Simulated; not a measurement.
Reference: PbF₂ (Fm-3m), PBEsol+D3BJ, rigid bands (plane waves, PAW, scalar-relativistic); axes and stresses refer to this cell.

```xyz
3
Lattice="0.0000 2.9314 2.9314 2.9314 0.0000 2.9314 2.9314 2.9314 0.0000" Properties=species:S:1:pos:R:3 pbc="T T T"
Pb     0.0000     0.0000     0.0000
F      4.3971     4.3971     4.3971
F      1.4657     1.4657     1.4657
```

Seebeck coefficient, p-type 1e19 cm⁻³: 688 μV/K
electron conductivity mass: 0.69 mₑ
band gap: 4.30 eV

### Question
Change: spin-orbit coupling switched on, and the cell relaxed with PBEsol without D3BJ, which makes it slightly larger (2.9493 Å in place of 2.9314 Å in the lattice vectors), so the shifts hold both effects. What happens to Seebeck coefficient, p-type 1e19 cm⁻³, electron conductivity mass, band gap?

### Answer
Seebeck coefficient, p-type 1e19 cm⁻³ moves little, to 689 μV/K; electron conductivity mass grows to 0.78 mₑ; band gap shrinks to 3.94 eV.

Masses are for dilute carriers at 300 K, harmonic means over directions unless an axis is named. Seebeck coefficients are for the stated density at 300 K, with one relaxation time for all states and whether or not that doping can be reached. Spin-orbit coupling is left out unless a row names it; without it the gap and masses of crystals with these elements can be far off. 

Formula and space group known from diffraction (Crystallography Open Database), not checked to be the room-temperature form: PbF2 (Fm-3m). PBEsol with a dispersion correction tends to overbind, so the cell can be several per cent short: PbF2 (Fm-3m).
